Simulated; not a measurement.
Base system: Sn (space group I4_1/amd, No. 141; a = 5.949 Å, c = 3.214 Å; relaxed with 0.1 eV smearing). Axes: x, y, z lie along a, b, c of the conventional cell.

The values are results of PBE (plane waves to 420 eV, PAW, without spin-orbit coupling), not measurements.

Strains are applied to the cell and any free atomic positions relax; under biaxial strain the out-of-plane vector relaxes too.

One change was made to it. Results:

```csv
quantity,base,after
"pressure (mean of the normal stresses, compression positive)",0.0 GPa,-4.7 GPa
energy relative to the base (free energy F),0 meV/atom,+72 meV/atom
```

Q: Name the change that was made.
A) strain tensor (xx, yy, zz, yz, xz, xy) = (+1.68, −1.19, +2.66, −0.47, +0.01, −0.72) %
B) isotropic strain +4.77 %
C) biaxial strain +0.86 %, plane normal [001], relaxed out of plane

A: B, isotropic strain +4.77 %. For comparison, the energy relative to the base in the other runs: strain tensor (xx, yy, zz, yz, xz, xy) = (+1.68, −1.19, +2.66, −0.47, +0.01, −0.72) % gives +5.8 meV/atom; biaxial strain +0.86 %, plane normal [001], relaxed out of plane gives +1.3 meV/atom.

A biaxial case was relaxed in a doubled cell and then solved in the primitive one. Stability against distortions was not tested.

The program is a quantum-chemistry and plane-wave code.
